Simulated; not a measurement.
Terminations of the (100) surface of rock-salt TiN, measured from the surface 'clean 1x1'. Atoms come from or go to: Ag: fcc Ag, Al: fcc Al, B: alpha boron, Cr: bcc Cr, antiferromagnetic, Mg: hcp Mg, N: ½ N2(g), O: ½ O2(g), Ru: hcp Ru, S: ⅛ S8(g), Sc: hcp Sc, Ti: hcp Ti, V: bcc V, W: bcc W. ΔE is the energy of forming the row's surface from that one (negative: more stable at these reservoirs); the vacuum level's shift is aligned on the shared bottom. No zero-point or thermal terms. These are constructed structures in small cells; real faces may alloy, dewet or reconstruct in larger ones, and not all known structures of the face are among them. Slabs of about 13 Å, Fermi-Dirac smearing of 0.1 eV. Bottom of the slabs: a bare face, its two planes held. Relaxed from the named starts with such symmetry as they have, on meshes of like density; energies extrapolated to zero smearing; spin only where a row says so; no spin-orbit coupling, no U. Brackets mark spin-polarised runs, whose order is one that fits the cell. A dash marks a value that is undefined for that row (no clear gap, or no work function of a gapped slab) or was not read reliably on its mesh.

The numbers are results of PBE (plane waves to 420 eV, PAW), not measurements.

```json
[
 {"surface": "Mg on half the Ti sites of the top plane, c(2x2)", "atoms added per 1x1": "+0.5 Mg, -0.5 Ti", "ΔE per 1x1 (eV)": "0.72", "shift of the vacuum level (eV)": "-0.02", "work function (eV)": "2.91"},
 {"surface": "Sc on all Ti sites of the second plane", "atoms added per 1x1": "+1 Sc, -1 Ti", "ΔE per 1x1 (eV)": "-0.06", "shift of the vacuum level (eV)": "0.02", "work function (eV)": "2.93"},
 {"surface": "Cr on all Ti sites of the second plane [spin, 2.0 μB a cell]", "atoms added per 1x1": "+1 Cr, -1 Ti", "ΔE per 1x1 (eV)": "2.39", "shift of the vacuum level (eV)": "0.04", "work function (eV)": "3.04"},
 {"surface": "W on half the Ti sites of the top plane, c(2x2)", "atoms added per 1x1": "-0.5 Ti, +0.5 W", "ΔE per 1x1 (eV)": "1.65", "shift of the vacuum level (eV)": "0.29", "work function (eV)": "3.26"},
 {"surface": "a layer of Ru, one atom over each Ti", "atoms added per 1x1": "+1 Ru", "ΔE per 1x1 (eV)": "2.64", "shift of the vacuum level (eV)": "1.99", "work function (eV)": "4.90"},
 {"surface": "V on all Ti sites of the top plane [spin start, no net moment]", "atoms added per 1x1": "-1 Ti, +1 V", "ΔE per 1x1 (eV)": "[?]", "shift of the vacuum level (eV)": "0.69", "work function (eV)": "3.66"},
 {"surface": "a layer of W, one atom over each N", "atoms added per 1x1": "+1 W", "ΔE per 1x1 (eV)": "2.05", "shift of the vacuum level (eV)": "1.76", "work function (eV)": "4.68"},
 {"surface": "top plane replaced by AlO", "atoms added per 1x1": "+1 Al, -1 N, +1 O, -1 Ti", "ΔE per 1x1 (eV)": "-0.25", "shift of the vacuum level (eV)": "0.41", "work function (eV)": "3.32"},
 {"surface": "a layer of Ag, one atom over each N", "atoms added per 1x1": "+1 Ag", "ΔE per 1x1 (eV)": "[?]", "shift of the vacuum level (eV)": "1.83", "work function (eV)": "4.77"},
 {"surface": "a layer of Al, one atom over each N", "atoms added per 1x1": "+1 Al", "ΔE per 1x1 (eV)": "0.24", "shift of the vacuum level (eV)": "0.93", "work function (eV)": "3.87"},
 {"surface": "B on all N sites of the second plane", "atoms added per 1x1": "+1 B, -1 N", "ΔE per 1x1 (eV)": "2.41", "shift of the vacuum level (eV)": "0.33", "work function (eV)": "3.25"},
 {"surface": "S on half the N sites of the top plane, c(2x2) (1 S–Ti bonds broke)", "atoms added per 1x1": "-0.5 N, +0.5 S", "ΔE per 1x1 (eV)": "0.05", "shift of the vacuum level (eV)": "1.36", "work function (eV)": "4.28"}
]
```

**Question.** Fill in the missing entries.

**Answer.** 
- V on all Ti sites of the top plane [spin start, no net moment], ΔE per 1x1 (eV): 1.63
- a layer of Ag, one atom over each N, ΔE per 1x1 (eV): 0.56
